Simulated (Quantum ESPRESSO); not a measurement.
Quantum ESPRESSO is run on CdS (P6_3mc, 12 atoms in the cell), and the run fails. The aim is a self-consistent single point with DFT, PBE, plane waves, GBRV 1.5 ultrasoft (PBE) pseudopotentials.

Cell that was meant: a = 4.1674 Å, b = 4.1674 Å, c = 20.4492 Å, α = 90.00°, β = 90.00°, γ = 120.00°.

Part of the input:

```fortran
   ntyp = 2,
   ecutwfc = 40,
   ecutrho = 200,
   occupation = 'smearing',
   smearing = 'mp',
   degauss = 0.0036749,
/
```

Output (repeated stretches shortened):

```
     This program is part of the open-source Quantum ESPRESSO suite
     for quantum simulation of materials; please cite

 %%%%%%%%%%%%%%%%%%%%%%%%%%%%%%%%%%%%%%%%%%%%%%%%%%%%%%%%%%%%%%%%%%%%%%%%%%%%%%
     Error in routine  read_namelists (1):
      bad line in namelist &system: "   occupation = 'smearing'," (error could be in the previous line)
 %%%%%%%%%%%%%%%%%%%%%%%%%%%%%%%%%%%%%%%%%%%%%%%%%%%%%%%%%%%%%%%%%%%%%%%%%%%%%%

     stopping ...
```

Question: Read the log: what does the program object to, and what is the fix?

Answer: The fault is a keyword that the program does not know. The program does not know a key of this name. To fix it, use the program's own name for the key. The program stopped before any SCF iteration.

The sound input it was made from differs as follows (other fixes are possible):
```diff
-   occupation = 'smearing',
+   occupations = 'smearing',
```

With that input, the run converged in 12 iterations: free energy E − TS -11340.2268 eV; top of the valence band (on the code's own zero) 5.23 eV; gap on the k-point mesh 1.06 eV; pressure 1.00 GPa; largest force (vector length) 0.063 eV/Å (DFT, PBE, plane waves, GBRV 1.5 ultrasoft (PBE) pseudopotentials).

On the sound input: the starting cell was generated: these elements placed on a structure prototype, without a prior relaxation; it need not be a known phase or ordering of this composition. Its lattice was rescaled by a random factor within 2.5 % of one.
